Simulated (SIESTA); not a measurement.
# Several settings converged on a (100) slab of VS (cut from a parent of space group no. 194; 8 atoms in the cell)

```yaml
crystal:
  lattice:
    - [3.16029, 0.00000, 0.00000]
    - [0.00000, 6.10875, 0.00000]
    - [0.00000, 0.00000, 18.56151]
  atoms:
    - { symbol: V, position: [0.25000, 0.00000, 0.42628] }
    - { symbol: V, position: [0.25000, 0.50000, 0.42628] }
    - { symbol: S, position: [0.75000, 0.25000, 0.37712] }
    - { symbol: S, position: [0.75000, 0.75000, 0.47542] }
    - { symbol: V, position: [0.75000, 0.00000, 0.57373] }
    - { symbol: V, position: [0.75000, 0.50000, 0.57373] }
    - { symbol: S, position: [0.25000, 0.25000, 0.52458] }
    - { symbol: S, position: [0.25000, 0.75000, 0.62287] }
```

Base method: GGA PBEsol, numerical atomic orbitals DZP, PseudoDojo PBEsol standard norm-conserving potentials (rewritten from UPF to PSML) run with SIESTA.

Base settings: XC.functional = GGA; XC.authors = PBEsol; potentials = PseudoDojo PBEsol standard; PAO.BasisSize = DZP; PAO.EnergyShift = 0.01 Ry; MeshCutoff = 350 Ry; kgrid.MonkhorstPack = 5 3 1; OccupationFunction = FD; ElectronicTemperature = 100 meV; MaxSCFIterations = 150.

**The vacuum**

The mesh stays at the base's, so the ladder's end is converged at best in this setting alone.

Only quantities that move along the ladder and can be compared are tabulated; forces are left out, as grid noise moves with the cell.

| vacuum between outermost atoms (Å) | free energy less the last step's (meV/atom) |
|---|---|
| 3.0 | -61.10 |
| 5.0 | -0.62 |
| 7.0 | 0.00 |
| 10.0 | 0.00 |
| 14.0 | -0.01 |
| 20.0 | -0.02 |
| 30.0 | 0.00 |

Smallest vacuum between outermost atoms (Å) that holds the free energy within 1 meV/atom of the last step, with all finer ones: 5.0; the step before is off by 61 meV/atom.

**The k-point mesh**

Only quantities that move along the ladder and can be compared are tabulated.

```csv
kgrid.MonkhorstPack,free energy less the last step's (meV/atom),largest difference of a force vector from the last step's (eV/Å)
2 1 1,15.11,1.239
3 2 1,-16.79,0.309
5 3 1,0.44,0.025
6 3 1,-1.21,0.037
8 4 1,-0.10,0.017
10 6 1,0.06,0.003
27 14 1,0.00,0.000
```

Coarsest kgrid.MonkhorstPack that holds the free energy within 0.5 meV/atom of the last step, with all finer ones: 8 4 1; the step before is off by 1.2 meV/atom.

Coarsest kgrid.MonkhorstPack that holds the forces within 0.02 eV/Å of the last step, with all finer ones: 8 4 1; the step before is off by 0.037 eV/Å.

**The cutoff of the real-space grid**

The mesh stays at the base's, so the ladder's end is converged at best in this setting alone.

Only quantities that move along the ladder and can be compared are tabulated.

```tsv
MeshCutoff	free energy less the last step's (meV/atom)	largest difference of a force vector from the last step's (eV/Å)
175 Ry (180 Ry used)	-0.39	0.007
210 Ry (211 Ry used)	-0.79	0.003
245 Ry (249 Ry used)	-0.39	0.010
298 Ry (303 Ry used)	-0.27	0.003
350 Ry (359 Ry used)	-0.03	0.002
420 Ry (443 Ry used)	-0.11	0.003
700 Ry (722 Ry used)	0.00	0.000
```

Coarsest MeshCutoff that holds the free energy within 0.5 meV/atom of the last step, with all finer ones: 245 Ry (249 Ry used); the step before is off by 0.79 meV/atom.

Coarsest MeshCutoff that holds the forces within 0.005 eV/Å: not settled: the last two steps still differ by 0.003 eV/Å, over half the tolerance, so the ladder does not show it.

On the base run: the starting cell comes from a database of computed structures (which also holds hypothetical and non-ambient phases and stackings), without a prior relaxation at this level. The slab is cut from that crystal, and its faces are unrelaxed. Its lattice was rescaled by up to half a per cent. Spin polarisation is off, so a magnetic state, if there is one, cannot be reached. Values carry the incompleteness of an atom-centred basis. In the base run, forces exceed 1 eV/Å. Without a gap this mesh is coarse (it stands for a supercell whose shortest in-plane vector is 16 Å).

Left out of this page: 1 run of the series outside the window shown, repeating another row's setting, or not comparable.
